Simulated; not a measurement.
## Input and output of a self-consistent single point for a (001) slab of YSn (cut from a parent of space group no. 221; 6 atoms in the cell) (unnamed code)

Method of the run: PBEsol, default PAW files made with PBE (plane waves; the unnamed code).

The input file:

Unnamed-code input:
```yaml
crystal:
  lattice:
    - [3.800300, 0.000000, 0.000000]
    - [0.000000, 3.800300, 0.000000]
    - [0.000000, 0.000000, 21.500700]
  atoms:
    - { symbol: Y, position: [0.500000, 0.500000, 0.279061] }
    - { symbol: Y, position: [0.500000, 0.500000, 0.455813] }
    - { symbol: Y, position: [0.500000, 0.500000, 0.632565] }
    - { symbol: Sn, position: [0.000000, 0.000000, 0.367435] }
    - { symbol: Sn, position: [0.000000, 0.000000, 0.544187] }
    - { symbol: Sn, position: [0.000000, 0.000000, 0.720939] }
basis:
  ecutwfc: 420.0
kpoints:
  mp_grid: { grid: [5, 5, 1] }
hamiltonian:
  xc: pbesol
  pseudopotentials: { kind: paw }
scf:
  occupations: { method: gaussian, width: 0.272 }
output:
  forces: true
  eigenvalues: true
  stress: true
```

Output, abridged:

```
WARN dft: RAYON_NUM_THREADS=1 ignored (pool sized by the plan → 1); use --threads N
Pseudopotentials: kind: paw
Pseudopotential: Y, paw, valence charge 11
Pseudopotential: Sn, paw, valence charge 14
Crystal: 6 atoms, lattice volume = 310.519 Å³
Basis set: ecut = 420 eV, 6095 PW (Γ), exchange–correlation on 54×54×288 points (8 copies of the dense FFT grid, shifted against one another)
Bands: 45, of which v1, the nominal top of the filled ones, is band 38 counted from 1 (37 counted from 0)
Symmetry: 8 space group operations
Space group: P4mm (ITA 99), of the structure as read, at distance tolerance 6.8e-5 Å
k-points: 6 of 25
PAW frozen core: Y, regenerated for the run's functional, and the local potential with it
PAW frozen core: Sn, regenerated for the run's functional, and the local potential with it
Initial density: superposition of atomic densities (neutral atoms: chi_scale 0, normalization atom), corrected by the library's trained network
Initial wavefunctions: pseudopotential atomic-orbital guess
Eigensolver: davidson
Functional: x = pbesol(κ = 0.804, μ = 0.12345679012345678), c = pbesol(β = 0.046)
SCF iter   1: F=—  HF=-29236.244783 eV  |F-HF|=—  |Δ(HF+E_count)|=         —  Δρ=6.19e-3  dr2=5.23e0  ethr=1.77e-3  ⟨swp⟩=6.3  Hψ=949  notcnv=0
all-band conjugate gradients solve this SCF's bands
preconditioner: auto → LDOS
SCF iter   2: F=—  HF=-29236.154184 eV  |F-HF|=—  |Δ(HF+E_count)|=   9.06e-2  Δρ=2.54e-3  dr2=4.47e-1  ethr=1.77e-3  ⟨swp⟩=1.3  Hψ=320  notcnv=0
SCF iter   3: F=—  HF=-29236.141723 eV  |F-HF|=—  |Δ(HF+E_count)|=   1.25e-2  Δρ=7.03e-4  dr2=8.81e-3  ethr=5.95e-4  ⟨swp⟩=1.0  Hψ=270  notcnv=0
SCF iter   4: F=—  HF=-29236.140837 eV  |F-HF|=—  |Δ(HF+E_count)|=   8.86e-4  Δρ=2.24e-4  dr2=3.99e-4  ethr=1.17e-5  ⟨swp⟩=2.0  Hψ=478  notcnv=0
SCF iter   5: F=—  HF=-29236.140801 eV  |F-HF|=—  |Δ(HF+E_count)|=   3.59e-5  Δρ=6.30e-5  dr2=7.75e-5  ethr=5.32e-7  ⟨swp⟩=2.0  Hψ=434  notcnv=0
SCF iter   6: F=—  HF=-29236.140604 eV  |F-HF|=—  |Δ(HF+E_count)|=   1.97e-4  Δρ=2.50e-5  dr2=2.90e-6  ethr=1.03e-7  ⟨swp⟩=2.0  Hψ=426  notcnv=0
SCF iter   7: F=—  HF=-29236.140604 eV  |F-HF|=—  |Δ(HF+E_count)|=   3.59e-7  Δρ=6.63e-6  dr2=2.65e-7  ethr=3.86e-9  ⟨swp⟩=2.5  Hψ=499  notcnv=0
SCF iter   8: F=—  HF=-29236.140604 eV  |F-HF|=—  |Δ(HF+E_count)|=   6.19e-8  Δρ=2.36e-6  dr2=1.29e-7  ethr=1.33e-10  ⟨swp⟩=9.2  Hψ=1171  notcnv=0
SCF iter   9: F=-29236.140604 eV  HF=-29236.140604 eV  |F-HF|=2.13e-8  |Δ(HF+E_count)|=   8.72e-9  Δρ=9.78e-7  dr2=2.53e-8  ethr=1.33e-10  ⟨swp⟩=5.3  Hψ=870  notcnv=0
SCF 1 converged in 9 iterations: F = -29236.140604 eV  dr2 = 2.53e-8
SCF converged after 9 iterations
Free energy (F): -29236.140604 eV
Harris-Foulkes:  -29236.140604 eV  (|F-HF|=2.13e-8)
Internal energy: -29235.862629 eV  (E = F + TS)
E sigma→0 (E₀):  -29236.001616 eV
Entropy (-TS):   -0.277974 eV (-46.329 meV/atom)
Fermi energy:    4.292712 eV
--- Per-component energies (eV) ---
  E_band       = -1057.909903
  E_kinetic    = 1471.849693
  E_local      = -32617.079749  (includes V_loc(G=0)·N_el)
  E_nonlocal   = 62.422086
  E_hartree    = 16067.757484
  E_xc         = -1650.217115
  E_vxc        = -881.834701  (∫ρ·V_xc dr)
  E_paw        = -20515.907151  (= ΣΔE_a)
  E_vpaw       = -1228.793532  (= ΣTr[D̂ρ^β])
  E_aug_tail   = 0.000007  (compensation charges beyond the density's cutoff)
  E_ewald      = 7944.011277
  E_core_change = 1.300838  (= ΣΔE_core)
  E_smearing   = -0.277974  (= −TS)
  E_closure    = 0.000000  (closes the sum)
  Σ components = -29236.140604   (vs F -29236.140604, Δ=0.00e0)
--- Forces (eV/Å), atoms counted from 1 ---
  atom   1  Y      0.00000000     0.00000000     0.65246944
  atom   2  Y      0.00000000    -0.00000000     0.10905210
  atom   3  Y      0.00000000    -0.00000000     0.23131884
  atom   4  Sn    -0.00000000    -0.00000000    -0.54082175
  atom   5  Sn     0.00000000     0.00000000     0.18647605
  atom   6  Sn    -0.00000000     0.00000000    -0.63855247
  max |Σ_I F_I| component: 5.78e-5 eV/Å
--- Stress (GPa, compression-positive) ---
       -2.605323       0.000000      -0.000000
        0.000000      -2.605323       0.000000
       -0.000000       0.000000      -1.993882
  P = ⅓ Tr σ = -2.4015 GPa (-24.015 kbar)
  The stress holds the Pulay correction. Without it, at fixed plane waves, as pw.x and ABINIT print it: P = -2.4090 GPa
--- Band table (eV; the first three rows and the last of 6) ---
  k-point 0: bands = ["-39.3411", "-38.7232", "-38.6673", "-19.4150", "-19.2050", "-19.2050", "-18.8140", "-18.7123", "-18.6811", "-18.6811", "-18.5920", "-18.5920", "-16.8963", "-16.8810", "-16.8763", "-16.8763", "-16.8565", "-16.8373", "-16.8178", [...]
  k-point 1: bands = ["-39.3377", "-38.7195", "-38.6636", "-19.4086", "-19.2639", "-19.1999", "-18.8046", "-18.7456", "-18.7089", "-18.6751", "-18.6556", "-18.5858", "-16.8939", "-16.8813", "-16.8786", "-16.8669", "-16.8589", "-16.8262", "-16.8194", [...]
  k-point 2: bands = ["-39.3321", "-38.7135", "-38.6576", "-19.3982", "-19.3575", "-19.1917", "-18.8487", "-18.7887", "-18.7568", "-18.7035", "-18.6659", "-18.5753", "-16.8926", "-16.8903", "-16.8816", "-16.8635", "-16.8418", "-16.8277", "-16.8236", [...]
  k-point 5: bands = ["-39.3232", "-38.7039", "-38.6482", "-19.3852", "-19.3419", "-19.3413", "-18.8330", "-18.8330", "-18.7826", "-18.7439", "-18.7434", "-18.6827", "-16.8861", "-16.8842", "-16.8744", "-16.8735", "-16.8256", "-16.8211", "-16.8190", [...]
```

The run converged in 9 iterations.

The starting cell comes from a database of computed structures (which also holds hypothetical and non-ambient phases and stackings), without a prior relaxation at this level. The slab is cut from that crystal, and its faces are unrelaxed. The two faces of this cut differ, and no dipole correction was used.
